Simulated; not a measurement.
# What uniaxial strain ε_xx = −1.94 % does to MoP

Consider MoP (space group P-6m2, No. 187; a = 3.242 Å, c = 3.194 Å; relaxed with 0.1 eV smearing). Axes: x lies along a and z along c of the hexagonal cell.

One thing is altered: the cell is compressed by 1.94 % along x with no lateral relaxation; the atoms relax in the strained cell.

All numbers come from PBE, no spin-orbit coupling. k-mesh 20×20×18 (Γ-centred); smearing 0.1 eV (Fermi–Dirac).

- Volume per atom = 14.26 Å³ (base 14.54 Å³)
- Energy relative to the base (free energy F) = +6.0 meV/atom
- Pressure (mean of the normal stresses, compression positive) = 4.2 GPa (base 0.0 GPa)
- Band gap = zero (base zero)
- Stress (xx, yy, zz, yz, xz, xy; compression positive) = (7.0, 2.4, 3.1, 0.0, 0.0, 0.0) GPa

Whether these cells are dynamically stable was not tested. All final runs are without spin polarisation. An odd electron count without spin: MoP.
